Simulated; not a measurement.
Given:

End structure of the (111) surface of silicon, Ge on one of 1 atoms of the third shell, Cl on every dangling bond (bottom of the slab: built like the top, H on every dangling bond, free):

```
CELL_PARAMETERS angstrom
      3.86787     0.00000     0.00000
     -1.93394     3.34968     0.00000
      0.00000     0.00000    30.00000
ATOMIC_POSITIONS crystal
  Si 0.00000 0.00000 0.31922
  Si 0.33333 0.66667 0.34459
  Si 0.33333 0.66667 0.42342
  Si 0.66667 0.33333 0.44969
  Si 0.66667 0.33333 0.52864
  Ge 0.00000 0.00000 0.55683
  Si 0.00000 0.00000 0.63758
  Si 0.33333 0.66667 0.66305
  H  0.00000 0.00000 0.26909
  Cl 0.33333 0.66667 0.73230
```

Set-up: 10 atoms, 13.9 Å thick at the start with caps and adatoms (thin: gaps and levels are the slab's own); mesh 9x9x1; 0.025 eV smearing; dipole correction on; 2 atoms held, the rest relaxed; held to the start's symmetry, so lower structures may exist; no spin, no spin-orbit, no U. In PBE it lies 0.02 eV a 1x1 cell over the lowest computed structure of the same composition (Ge on all atoms bonded under the surface atoms, Cl on every dangling bond).

Q: Give the gap of the slab on its k-mesh at the level PBE.

A: 0.87 eV

Q: What highest filled level below the top vacuum level does PBE give?

A: 5.64 eV
